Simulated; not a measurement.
For WSe2 (P-6m2, No. 187, 9 atoms in the cell: a slab of three layers with vacuum between its periodic images, not the bulk crystal; start mp-1025572; a measured phase of this formula has another space group), LDA (PAW) gives:

equilibrium lattice constant a: 3.249 Å
cohesive energy: 6.34 eV/atom
band gap: 1.07 eV

**Question.** What does r²SCAN (PAW) give for the same quantities?

**Answer.** 
- lattice constant a: 3.315 Å (goes up by 2.0 %)
- cohesive energy: 4.95 eV/atom (drops by 1.39 eV/atom)
- band gap: 1.51 eV (rises by 0.44 eV)

Changes are worked out from the printed values.

Unless a cell is named, each level is at its own relaxed cell (LDA 28.97, r²SCAN 31.51 Å³/atom, vacuum included, so these aren't volumes of the material).

Levels without +SOC leave out spin–orbit coupling, which shifts energies and cells of such heavy elements.

Levels without +SOC have no spin–orbit coupling; where heavier elements are present it shifts gaps, mostly down, and can invert bands. Density-functional gaps are differences of (generalised) Kohn–Sham levels.

The crystal itself was run without spin with LDA, r²SCAN; a magnetic state was not tried in these runs.

Caveats: the relaxation could not lower the start's symmetry, so the cell can be a saddle point above a distorted one (LDA, r²SCAN). The program's density-functional and Hartree–Fock values are scalar-relativistic unless marked +SOC, with PAW data made under PBE.

A start named mp-… is a Materials Project structure, which need not be a measured phase.
